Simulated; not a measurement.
Consider CrCuO$_{2}$ (space group R-3m, No. 166; ferromagnetic).

```xyz
4
Lattice="1.5064 0.8697 5.7039 -1.5064 0.8697 5.7039 0.0000 -1.7394 5.7039" Properties=species:S:1:pos:R:3 pbc="T T T"
Cu     0.0000     0.0000     0.0000
Cr     0.0000     0.0000     8.5559
O      0.0000     0.0000     1.8556
O      0.0000     0.0000    15.2562
```

Cartesian axes are those of the cell as printed.

The values are results of DFT with PBE, PAW potentials and a 420 eV plane-wave cutoff, no spin-orbit coupling, not measurements.

For the base:

```
Quantity                        Result
-----------------------------  -------
Shortest interatomic distance  1.856 Å
```

It is then changed as follows: the cell is compressed by 2.11 % along x with no lateral relaxation, atoms relaxed at fixed cell.

Q: What does the calculation give for the shortest interatomic distance after the change?

A: The shortest interatomic distance shrinks by 0.007 Å to 1.849 Å.

Q: Predict the new stress.

A: The stress (xx, yy, zz, yz, xz, xy; compression positive) comes out as (5.2, 1.7, 2.7, -0.1, 0.0, 0.0) GPa.

The cells carry an imposed strain or load. Stability against distortions was not tested. No Hubbard U is applied and the magnetic state is the run's own (CrCuO2 ferromagnetic); other magnetic orders, which need larger cells, were not tried and can change the gap.
